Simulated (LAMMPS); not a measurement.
System: Ge (diamond structure), 4096 atoms, at 1270 K and 0 GPa, heated as the crystal.

Level of theory: classical MD, pair style tersoff, file SiCGe.tersoff (SiCGe.tersoff-Si(D)-Ge) (LAMMPS).

Question: Give g(r) against r (Å) as the simulation yields it.

Answer: State found: crystal; no diffusion seen in 30 ps. Real germanium is liquid at this temperature. A defect-free periodic crystal can stay superheated through so short a run, so this doesn't show that the crystal is the stable phase of the model.
```csv
r (Å),g(r)
2.060,0.000
2.100,0.002
2.140,0.009
2.180,0.049
2.220,0.197
2.260,0.570
2.300,1.25
2.340,2.28
2.380,3.31
2.420,4.13
2.460,4.37
2.500,4.10
2.540,3.35
2.580,2.52
2.620,1.68
2.660,1.10
2.700,0.645
2.740,0.377
2.780,0.189
2.820,0.076
2.860,0.022
2.900,0.001
2.940,0.000
2.980,0.000
3.020,0.000
3.060,0.000
3.100,0.000
3.140,0.000
3.180,0.000
3.220,0.000
3.260,0.000
3.300,0.000
3.340,0.001
3.380,0.002
3.420,0.004
3.460,0.012
3.500,0.017
3.540,0.039
3.580,0.077
3.620,0.141
3.660,0.247
3.700,0.406
3.740,0.654
3.780,0.988
3.820,1.39
3.860,1.88
3.900,2.34
3.940,2.78
3.980,3.12
4.020,3.32
4.060,3.22
4.100,3.06
4.140,2.71
4.180,2.26
4.220,1.81
4.260,1.40
4.300,1.05
4.340,0.854
4.380,0.729
4.420,0.741
4.460,0.842
4.500,1.03
4.540,1.26
4.580,1.54
4.620,1.81
4.660,2.01
4.700,2.12
4.740,2.16
4.780,2.09
4.820,1.92
4.860,1.68
4.900,1.43
4.940,1.13
4.980,0.880
5.020,0.638
5.060,0.442
5.100,0.298
5.140,0.191
5.180,0.129
5.220,0.097
5.260,0.082
5.300,0.089
5.340,0.118
5.380,0.167
5.420,0.227
5.460,0.298
5.500,0.392
5.540,0.479
5.580,0.574
5.620,0.641
5.660,0.695
5.700,0.736
5.740,0.740
5.780,0.723
5.820,0.684
5.860,0.677
5.900,0.674
5.940,0.702
5.980,0.768
6.020,0.857
6.060,0.985
6.100,1.09
```
